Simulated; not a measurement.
Defect migration in TiO2 (Pbca): O vacancy, charge state +2. Method: PBE, PAW (plane waves to 420 eV).

Cell of 96 host sites held at the relaxed PBE lattice; the Γ point alone; Fermi-Dirac width 0.01 eV, spin-restricted; finite-size errors left in. No zero-point or tunnelling terms. The charge state is imposed; whether it is stable for some Fermi level was not computed. Forms of the defect that were not tried may lie lower. The start lies 0.48 eV above the end site of this hop (PBE).

Image 4 of the converged band (one O atom jumps into the vacancy from a nearby O site), -0.27 eV above the start, with the true forces in eV/Å:

```xyz
95
Lattice="10.340 0.000 0.000 0.000 9.258 0.000 0.000 0.000 11.008" Properties=species:S:1:pos:R:3:forces:R:3 pbc="T T T"
Ti     0.477     3.395     2.320    0.0066   -0.0626    0.0083
Ti     0.722     3.443     7.757   -0.0039    0.0066    0.0036
Ti     5.889     3.414     2.290    0.0159    0.0052   -0.0159
Ti     5.864     3.362     7.742    0.0180   -0.0148   -0.0105
Ti     4.442     5.800     3.226   -0.0113    0.0146    0.0088
Ti     4.554     5.756     8.755    0.0102    0.0185   -0.0136
Ti     9.637     5.896     3.233    0.0143   -0.0158   -0.0190
Ti     9.604     5.832     8.740    0.0003   -0.0063   -0.0093
Ti     1.851     5.796     4.953   -0.0037    0.0059   -0.0091
Ti     1.954     6.095    10.185    0.0063    0.0113   -0.0042
Ti     7.038     5.782     5.008    0.0084   -0.0045   -0.0105
Ti     7.053     5.843    10.537    0.0013    0.0060   -0.0002
Ti     3.435     3.355     0.429    0.0170   -0.0415    0.0554
Ti     3.276     3.436     5.987   -0.0058    0.0110   -0.0010
Ti     8.409     3.430     0.446    0.0122    0.0108   -0.0038
Ti     8.474     3.457     6.010   -0.0082    0.0081   -0.0125
Ti     3.408     1.002     3.472   -0.0131    0.0356   -0.0319
Ti     3.275     1.179     8.734    0.0055    0.0075   -0.0067
Ti     8.381     1.131     3.242   -0.0171   -0.0021    0.0055
Ti     8.482     1.212     8.760    0.0113   -0.0087   -0.0024
Ti     1.882     8.080     2.236   -0.0029    0.0087    0.0034
Ti     1.809     8.180     7.619    0.0310   -0.0063    0.0173
Ti     7.028     8.015     2.243   -0.0055   -0.0139   -0.0039
Ti     7.091     8.083     7.748   -0.0123   -0.0068   -0.0118
Ti     4.446     8.056     0.502    0.0015    0.0074    0.0000
Ti     4.482     7.910     6.092   -0.0028    0.0285   -0.0275
Ti     9.635     8.088     0.482   -0.0081    0.0014    0.0009
Ti     9.593     8.038     5.977    0.0026   -0.0031   -0.0026
Ti     0.673     1.231     4.969   -0.0038   -0.0084    0.0183
Ti     0.711     1.228    10.506    0.0041    0.0066    0.0008
Ti     5.930     1.188     5.057   -0.0222   -0.0014    0.0032
Ti     5.890     1.118    10.475    0.0108    0.0052   -0.0082
O      2.389     2.486     7.613   -0.0031    0.0020    0.0032
O      7.574     2.502     2.159   -0.0092    0.0058    0.0021
O      7.556     2.490     7.661   -0.0124    0.0113    0.0015
O      2.756     6.743     3.328    0.0005    0.0103   -0.0065
O      2.804     6.833     8.799    0.0035    0.0073   -0.0160
O      7.921     6.757     3.355    0.0038   -0.0031   -0.0063
O      7.925     6.750     8.854   -0.0089    0.0031   -0.0004
O      0.177     6.777     4.886   -0.0062   -0.0096   -0.0068
O      0.177     6.780    10.386   -0.0056   -0.0021    0.0040
O      5.341     6.721     4.913    0.0015    0.0096   -0.0022
O      5.345     6.727    10.424   -0.0112   -0.0023    0.0023
O      5.023     2.438     0.614   -0.0114    0.0177   -0.0166
O      4.968     2.477     6.117    0.0036    0.0100    0.0014
O     10.131     2.543     0.579    0.0315    0.0271   -0.0032
O     10.162     2.505     6.094   -0.0067    0.0028    0.0006
O      4.948     2.115     3.370    0.0037    0.0079   -0.0013
O      4.969     2.123     8.870    0.0001   -0.0004   -0.0072
O     10.113     2.091     3.385   -0.0117    0.0152    0.0145
O     10.150     2.141     8.843   -0.0010    0.0063   -0.0069
O      0.177     7.151     2.131    0.0002    0.0043   -0.0024
O      0.182     7.134     7.637   -0.0035    0.0036   -0.0025
O      5.344     7.131     2.168   -0.0009    0.0023   -0.0033
O      5.361     7.090     7.656   -0.0085   -0.0104    0.0046
O      2.738     7.104     0.595   -0.0058    0.0227   -0.0024
O      2.771     7.118     6.089   -0.0073    0.0043   -0.0056
O      7.939     7.127     0.608   -0.0013    0.0012   -0.0078
O      7.942     7.119     6.094   -0.0042    0.0039    0.0037
O      2.390     2.145     4.802   -0.0041    0.0035    0.0232
O      2.411     2.119    10.354    0.0071    0.0155   -0.0184
O      7.552     2.111     4.934   -0.0070    0.0026    0.0046
O      7.558     2.114    10.386    0.0096   -0.0009    0.0094
O      4.235     0.009     4.703   -0.0164    0.0229   -0.0096
O      4.217     0.063    10.181   -0.0017    0.0022   -0.0035
O      9.376     0.095     4.687   -0.0024   -0.0009   -0.0025
O      9.389     0.118    10.190   -0.0086    0.0023   -0.0036
O      0.937     9.187     0.799    0.0027    0.0041    0.0013
O      0.944     9.184     6.283   -0.0141    0.0101   -0.0129
O      6.111     9.121     0.796   -0.0018    0.0004   -0.0008
O      6.119     9.132     6.335   -0.0124    0.0069   -0.0075
O      3.510     9.176     1.925   -0.0012    0.0066    0.0099
O      3.532     9.161     7.417   -0.0050    0.0054    0.0006
O      8.684     9.153     1.930    0.0071    0.0009   -0.0056
O      8.703     9.153     7.448   -0.0028    0.0030   -0.0038
O      1.624     0.101     3.549   -0.0035    0.0109   -0.0084
O      1.617     0.107     9.037   -0.0017   -0.0010   -0.0061
O      6.782     0.089     3.562   -0.0068    0.0037   -0.0001
O      6.806     0.084     9.066   -0.0005    0.0016   -0.0036
O      2.176     3.120     1.745    0.1378   -0.2947    0.1570
O      1.640     4.528     6.308   -0.0056    0.0010   -0.0066
O      6.807     4.522     0.812    0.0053    0.0069    0.0065
O      6.801     4.520     6.330   -0.0003    0.0088   -0.0057
O      3.516     4.713     4.668    0.0066    0.0102   -0.0005
O      3.360     4.781    10.253   -0.0410   -0.0172    0.0582
O      8.683     4.715     4.683    0.0013   -0.0073   -0.0002
O      8.679     4.727    10.166   -0.0056    0.0068   -0.0001
O      0.880     4.752     3.580    0.0224    0.0156   -0.0263
O      0.934     4.734     9.096   -0.0092    0.0085   -0.0170
O      6.111     4.703     3.586   -0.0005    0.0044   -0.0040
O      6.085     4.696     9.083   -0.0057    0.0036    0.0143
O      4.287     4.545     1.886   -0.0189    0.0021   -0.0111
O      4.204     4.516     7.444   -0.0224    0.0034    0.0173
O      9.400     4.595     1.878    0.0179   -0.0131   -0.0078
O      9.399     4.530     7.430   -0.0048    0.0072    0.0019
```
